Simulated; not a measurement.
```yaml
crystal:
  lattice:
    - [4.01485, 0.00000, 0.00000]
    - [0.00000, 4.01485, 0.00000]
    - [0.00000, 0.00000, 3.95112]
  atoms:
    - { symbol: Ti, position: [0.50000, 0.50000, 0.44525] }
    - { symbol: Pb, position: [0.00000, 0.00000, 0.99320] }
    - { symbol: O, position: [0.50000, 0.50000, 0.89610] }
    - { symbol: O, position: [0.50000, 0.00000, 0.38572] }
    - { symbol: O, position: [0.00000, 0.50000, 0.38572] }
```

No spin polarisation.

Level of theory: PBEsol (PAW, scalar-relativistic without spin-orbit coupling). Γ-centred 9×9×8 mesh, Fermi–Dirac width 0.05 eV.

**Question.** Predict the pressure, band gap and gap character.

**Answer.** Pressure (mean of the normal stresses, compression positive): -5.04 GPa
Band gap: 1.68 eV
Gap character: indirect, X → Γ

Spin-orbit coupling, missing from the scalar runs, can matter with Pb. The cells carry an imposed strain or load. Whether these cells are dynamically stable was not tested. All final runs are without spin polarisation. The cell was made from PbTiO$_{3}$ (space group P4mm, No. 99) by this change: biaxial strain +4.00 %, plane normal [001], relaxed out of plane.
